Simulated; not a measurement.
DFT, LDA, plane waves, the program's default PAW files, spin-polarised: GdAlNi4 (from the phase in space group 65, mp-1224779) (AlNi4Gd), 6 atoms, spin-polarised from a ferromagnetic start (2 μB on Ni, 7 μB on Gd). Basis and mesh were picked for this test and aren't claimed converged.

```yaml
cell: 4.88, 4.88, 3.99 Å; 90, 90, 118.4°
task: single point
k mesh: 8×8×8
hamiltonian.xc: lda
kind_of_files: paw
scf.occupations.method: fermi_dirac
scf.occupations.width: 0.1 eV
output.forces: true
magnetization.spin_polarized: true
binding of workers (--pin): off
k-point pools (--kpoint-pools): 1
memory maximum (--max-ram): 8GiB
accuracy: medium (default)
basis.precision: auto (default)
basis.xc_grid: 1 (default)
scf.mixing.algorithm: auto (default)
scf.mixing.preconditioner: auto (default)
scf.convergence.dr2_threshold: 1e-07 (default)
scf.lower_state_search: light (default)
k-points after symmetry (for each spin): 105
bands_at_the_start: 65
electrons: 93
plane waves at Γ: 1667
cutoff (eV): 420
FFT grid: 36×36×27
symmetry_operations: 8
```

One run each.

All on 4 threads. Base settings, kept where nothing else is said: scf.eigensolver.kind = auto (default), scf.eigensolver.mixed_precision = false (default), scf.eigensolver.cushion = auto (default), scf.eigensolver.full_accuracy = false (default), scf.algorithm = auto (default) (scf.eigensolver.max_subspace_factor, scf.eigensolver.real_solve not set). The settings tried:
- scf.eigensolver.kind = davidson, scf.eigensolver.max_subspace_factor = 6
- scf.algorithm = direct_min
- scf.eigensolver.kind = davidson
- scf.algorithm = density_mixing
- scf.eigensolver.full_accuracy = true
- scf.eigensolver.kind = davidson, scf.eigensolver.max_subspace_factor = 2
- the base settings
- scf.eigensolver.mixed_precision = true
- scf.eigensolver.kind = davidson, scf.eigensolver.mixed_precision = true
- scf.eigensolver.kind = davidson, scf.eigensolver.cushion = true
- scf.eigensolver.real_solve = false

Q: Name the extremes by applications of H to a band: fewest, most, and any that don't converge.

A: Fewest applications of H to a band, with those close behind: scf.eigensolver.real_solve = false (425107); the base settings (426124); scf.algorithm = density_mixing (426124). Most among those that reach the base run's result: scf.algorithm = direct_min (2238522). All converged. In the base run the program took: scf.mixing.algorithm MSR1, scf.eigensolver.kind band_cg, --slots 4.

```tsv
setting	applications of H to a band	SCF iterations	end
scf.eigensolver.real_solve = false	425107	17	converged
the base settings	426124	17	converged
scf.algorithm = density_mixing	426124	17	converged
scf.eigensolver.kind = davidson	597730	16	converged
scf.eigensolver.kind = davidson, scf.eigensolver.max_subspace_factor = 6	597730	16	converged
scf.eigensolver.kind = davidson, scf.eigensolver.cushion = true	648605	17	converged
scf.eigensolver.kind = davidson, scf.eigensolver.mixed_precision = true	702976	17	converged
scf.eigensolver.mixed_precision = true	702976	17	converged
scf.eigensolver.kind = davidson, scf.eigensolver.max_subspace_factor = 2	725150	18	converged
scf.eigensolver.full_accuracy = true	1156494	16	converged
scf.algorithm = direct_min	2238522	12	converged
```

An iteration's cost differs between solvers, so these counts don't give the time.

Keys are those of the program.
